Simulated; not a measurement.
Defect: interstitial H in wurtzite AlN, charge state -1. The step: a direct jump of one H atom; the atom moves 2.51 Å along (0.00, 0.00, 0.50) of the unit cell; the moving atom starts with neighbours 3 Al at 1.77; 6 N at 2.29 Å and ends with 3 Al at 1.77; 6 N at 2.29 Å. A PBE band (plane-wave PAW, the Γ point alone, 192 host sites, 132 SCF runs with any check of the saddle's order, static, no finite-size correction) gives a forward barrier of 1.71 eV. The saddle point's order was not checked, and it lies on a symmetry element of the cell, where a band can be held. The charge state is imposed; whether it is stable for some Fermi level was not computed. Sites that were not tried may lie lower.

Single points at the band's start and saddle point can refine it. Rough cost of one point, in units of the band's mean SCF on the same machine:

```csv
Level,Cost of one point
"PBE, a 2×2×2 k-point mesh shifted by half a step along c",about 8
"r2SCAN at 500 eV, the Γ point alone",about 3
"HSE06, Γ point alone",about 30
```

Problem. Which of these move the barrier by more than 0.1 eV, and how far does each move it?

Solution. PBE, a 2×2×2 k-point mesh shifted by half a step along c: +0.04 eV; r2SCAN at 500 eV, the Γ point alone: +0.16 eV; HSE06, Γ point alone: +0.12 eV. Each functional is compared with PBE at the same k-points.

The program is a code for electronic structure.
